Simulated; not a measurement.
Consider Ir in the fcc (Cu type) structure (space group Fm-3m, No. 225; relaxed with 0.1 eV smearing).

```
CELL_PARAMETERS angstrom
      0.00000     1.91545     1.91545
      1.91545     0.00000     1.91545
      1.91545     1.91545     0.00000
ATOMIC_POSITIONS crystal
  Ir 0.00000 0.00000 0.00000
```

Cartesian axes are those of the cell as printed.

Calculations: plane-wave PAW DFT at the PBEsol level (unnamed code 420 eV), without spin-orbit coupling, earlier PAW set.

Before the change:

```
Quantity                           Result
-----------------------------  ----------
Shortest interatomic distance  5.119 bohr
```

One thing is altered: biaxial strain −0.74 %, plane normal [001], relaxed out of plane (Cartesian); the lattice within the (001) plane is clamped, the spacing along the normal is free.

**Question.** Estimate the effect on the out-of-plane strain.

**Answer.** The out-of-plane strain is +0.60 %.

**Question.** How does this affect the in-plane stress?

**Answer.** The mean in-plane stress (compression positive) amounts to +5.3 GPa.

Stability against distortions was not tested. The final runs are not spin-polarised.
